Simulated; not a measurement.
Reference: MgO (Fm-3m), r2SCAN, rigid bands (plane waves, PAW, scalar-relativistic); axes and stresses refer to this cell.

```
CELL_PARAMETERS angstrom
      0.00000     2.10378     2.10378
      2.10378     0.00000     2.10378
      2.10378     2.10378     0.00000
ATOMIC_POSITIONS crystal
  Mg 0.00000 0.00000 0.00000
  O  0.50000 0.50000 0.50000
```

The hole conductivity mass is 2.3 mₑ and the electron conductivity mass is 0.37 mₑ. The Seebeck coefficient, p-type 1e19 cm⁻³ comes out as 506 μV/K.

### Question
Change: biaxial stress xx = yy = -2 GPa (compression positive). What happens to hole conductivity mass, electron conductivity mass, Seebeck coefficient, p-type 1e19 cm⁻³?

### Answer
hole conductivity mass moves little, to 2.3 mₑ; electron conductivity mass moves little, to 0.37 mₑ; Seebeck coefficient, p-type 1e19 cm⁻³ moves little, to 501 μV/K.

### Question
Change: biaxial stress xx = yy = 2 GPa (compression positive). What happens to hole conductivity mass, electron conductivity mass, Seebeck coefficient, p-type 1e19 cm⁻³?

### Answer
hole conductivity mass moves little, to 2.3 mₑ; electron conductivity mass moves little, to 0.38 mₑ; Seebeck coefficient, p-type 1e19 cm⁻³ moves little, to 500 μV/K.

### Question
Change: hydrostatic pressure 10 GPa. What happens to hole conductivity mass, electron conductivity mass, Seebeck coefficient, p-type 1e19 cm⁻³?

### Answer
hole conductivity mass drops to 2.2 mₑ; electron conductivity mass rises to 0.39 mₑ; Seebeck coefficient, p-type 1e19 cm⁻³ moves little, to 499 μV/K.

### Question
Change: hydrostatic pressure 2 GPa. What happens to hole conductivity mass, electron conductivity mass, Seebeck coefficient, p-type 1e19 cm⁻³?

### Answer
hole conductivity mass moves little, to 2.3 mₑ; electron conductivity mass moves little, to 0.38 mₑ; Seebeck coefficient, p-type 1e19 cm⁻³ moves little, to 504 μV/K.

### Question
Change: uniaxial stress along [110] of 2 GPa (compression positive). What happens to hole conductivity mass, electron conductivity mass, Seebeck coefficient, p-type 1e19 cm⁻³?

### Answer
hole conductivity mass decreases to 2.2 mₑ; electron conductivity mass moves little, to 0.38 mₑ; Seebeck coefficient, p-type 1e19 cm⁻³ drops to 487 μV/K.

### Question
Change: uniaxial stress zz = 2 GPa (compression positive). What happens to hole conductivity mass, electron conductivity mass, Seebeck coefficient, p-type 1e19 cm⁻³?

### Answer
hole conductivity mass drops slightly, to 2.2 mₑ; electron conductivity mass moves little, to 0.38 mₑ; Seebeck coefficient, p-type 1e19 cm⁻³ moves little, to 500 μV/K.

Masses are for dilute carriers at 300 K, harmonic means over directions unless an axis is named. Seebeck coefficients are for the stated density at 300 K, with one relaxation time for all states and whether or not that doping can be reached. Spin-orbit coupling is left out unless a row names it. Stresses and pressures are the targets of the relaxation.  The structure type is held under load, also where the real crystal would transform.
